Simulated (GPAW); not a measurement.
Worked example: zone-centre phonon calculation of CdSe (F-43m, 2 atoms in the cell) in GPAW.

Level of theory: LDA (Perdew-Wang 92), GPAW PAW datasets LDA (gpaw-data 1.0.1) (plane waves; GPAW).

```
CELL_PARAMETERS angstrom
      0.00000     3.04013     3.04013
      3.04013     0.00000     3.04013
      3.04013     3.04013     0.00000
ATOMIC_POSITIONS crystal
  Cd 0.00000 0.00000 0.00000
  Se 0.25000 0.25000 0.25000
```

Reference input (self-consistent single point, DFT LDA (Perdew-Wang 92), plane waves, GPAW PAW datasets LDA (gpaw-data 1.0.1)): mode = pw; ecut = 550 eV; xc = LDA; kpts = 6 6 6; mesh shift (steps) = 0 0 0; occupations.name = fermi-dirac; occupations.width = 0.01 eV; nbands = -8; convergence.density = 1e-05 e/electron; convergence.energy = 1e-05 eV/electron; convergence.bands = -6; symmetry.symmorphic = false. This run's input differs from it in these lines:

```diff
@@ -2,2 +2,3 @@
 from ase.units import GPa
+from ase.vibrations import Vibrations
 from gpaw import GPAW
@@ -12,9 +13,9 @@
 
-calc = GPAW(mode={'name': 'pw', 'ecut': 550},
+calc = GPAW(mode={'name': 'pw', 'ecut': 275},
             xc='LDA',
             kpts={'size': (6, 6, 6), 'gamma': True},
-            occupations={'name': 'fermi-dirac', 'width': 0.01},
+            occupations={'name': 'fermi-dirac', 'width': 0.0},
             nbands=-8,
             convergence={'density': 1e-05, 'energy': 1e-05, 'bands': -6},
-            symmetry={'symmorphic': False, 'tolerance': 0.0005},
+            symmetry={'point_group': False},
             maxiter=120,
@@ -32 +33,6 @@
 
+vib = Vibrations(atoms, delta=0.02)
+vib.run()
+vib.summary()
+frequencies = vib.get_frequencies()
+
```

Log, with long lists cut:

```
     iter     time        total  log10-change:
                         energy   eigst   dens
iter:   1 --:--:--    -6.754917   +0.23
iter:   2 --:--:--    -6.682974   -1.48  -1.19
iter:   3 --:--:--    -6.412262   -1.69  -1.23
iter:   4 --:--:--    -6.408786   -3.30  -1.62
iter:   5 --:--:--    -6.396477   -2.90  -1.68
iter:   6 --:--:--    -6.392180   -4.16  -2.52
iter:   7 --:--:--    -6.390093   -4.00  -2.70
iter:   8 --:--:--    -6.390121   -5.01  -3.07
iter:   9 --:--:--    -6.390127c  -6.23  -3.32
iter:  10 --:--:--    -6.390065c  -5.35  -3.49
iter:  11 --:--:--    -6.390065c  -7.28  -4.27
iter:  12 --:--:--    -6.390065c  -8.00c -4.29
iter:  13 --:--:--    -6.390066c  -7.51c -4.34
iter:  14 --:--:--    -6.390065c  -8.45c -4.46
iter:  15 --:--:--    -6.390066c  -8.43c -4.59
iter:  16 --:--:--    -6.390065c  -7.42c -4.48
iter:  17 --:--:--    -6.390065c  -9.00c -4.73
iter:  18 --:--:--    -6.390065c  -8.87c -4.78
iter:  19 --:--:--    -6.390065c -10.53c -5.03c
Converged after 19 iterations.

Dipole moment: (-3.263851, -3.263851, -3.263851) |e|*Ang

Energy contributions relative to reference atoms: (reference = -218053.140292)

Kinetic:        +23.266206
Potential:      -21.724065
External:        +0.000000
XC:              -8.526121
Entropy (-ST):   +0.000000
Local:           +0.593914
SIC:             +0.000000
--------------------------
Free energy:     -6.390065
Extrapolated:    -6.390065

Showing only first 2 kpts
 Kpt  Band  Eigenvalues  Occupancy
  0     7      3.35459    2.00000
  0     8      3.35459    2.00000
  0     9      3.65034    0.00000
  0    10      9.11843    0.00000

  1     7      3.13567    2.00000
  1     8      3.13567    2.00000
  1     9      5.03533    0.00000
  1    10      8.85677    0.00000

Fermi level: 3.50247

Gap: 0.296 eV
Transition (v -> c):
   [... lines left out ...]
Atomic positions and initial magnetic moments
Free energy:     -6.389161
Fermi level: 3.50833
Gap: 0.286 eV
Atomic positions and initial magnetic moments
Free energy:     -6.389161
Fermi level: 3.50835
Gap: 0.286 eV
Atomic positions and initial magnetic moments
Free energy:     -6.389161
   [... lines left out ...]
No difference between direct/indirect transitions

Forces in eV/Ang:
  0 Cd    0.00000    0.00000    0.09023
  1 Se   -0.00000    0.00000   -0.09043

---------------------
  #    meV     cm^-1
---------------------
  0    1.0i      7.8i
  1    0.4i      3.2i
  2    0.2       1.9
  3   20.2     162.7
  4   20.2     162.8
  5   20.2     162.9
---------------------
Zero-point energy: 0.030 eV
```

The undisplaced structure converged in 19 iterations; the displaced ones took further cycles. GPAW prints stress with tension positive. 

Summary of the result:
* **Zone-centre frequencies (cm⁻¹; negative means imaginary)**: -8, -3, 2, 163, 163, 163

The first three are the acoustic modes, which are zero by translation: their small values are numerical noise, not an instability. The other three are the optical modes without LO–TO splitting, which this calculation leaves out. In a real polar crystal such as CdSe the longitudinal mode lies higher.

At such cutoffs GPAW's stress carries a finite-basis (Pulay) error, which enters relaxed cells too; its log prints stress with tension positive.

The starting cell has typed, rounded lattice constants, without a prior relaxation at this level. Its lattice was rescaled by up to half a per cent. The log's line on a gap gives a spacing of levels on this mesh, which the program prints for metals too.

Cost on one core of a shared machine: roughly 5 min.
